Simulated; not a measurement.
# Formation enthalpy of Mg2Si (model structure, started from the cuprite type, Pn-3m, No. 224, 6 atoms in the cell) at several levels of theory

No measured value is used here.

```
level (code)         value (eV/atom)
-------------------  ---------------
PBE                     [?]
PBEsol                0.472
PBE-D3(BJ)            0.523
```

Problem. Fill in the missing entries.

Solution. 
- PBE, value (eV/atom): 0.417

Each level is taken at its own relaxed cell. The program's density-functional and Hartree–Fock values are scalar-relativistic unless marked +SOC, with PAW data made under PBE.

A model structure was made by putting elements into a prototype or built by hand; it is no filed structure, need not be a known phase, and can be a saddle point held by its symmetry.
